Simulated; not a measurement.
# SrVHO2 (space group P4/mmm, No. 123; the known oxyhydride SrVO2H, in a non-magnetic model)

```
SrVHO2
1.0
    3.84336     0.00000     0.00000
    0.00000     3.84336     0.00000
    0.00000     0.00000     3.63844
Sr V O H
1 1 2 1
Cartesian
  1.92168   1.92168   1.81922
  0.00000   0.00000   0.00000
  1.92168   0.00000   0.00000
  0.00000   1.92168   0.00000
  0.00000   0.00000   1.81922
```

Method: PBEsol, PAW, 420 eV (no spin-orbit coupling). Settings: 12×12×13 k-points, 0.05 eV Fermi–Dirac smearing.

- Volume per atom: 10.75 Å³
- Density: 5.30 g/cm³
- Band gap: zero (non-magnetic state; the real compound is an antiferromagnetic insulator)
- Total energy: -1503.991 eV/atom (σ→0; compares only within this code and set-up)

Stability against distortions was not tested. A moment seeded on vanadium was not kept; antiferromagnetic order, which needs a larger cell, was not tried. No Hubbard U is applied, and correlation can decide whether such a compound is a metal. The final runs are not spin-polarised.
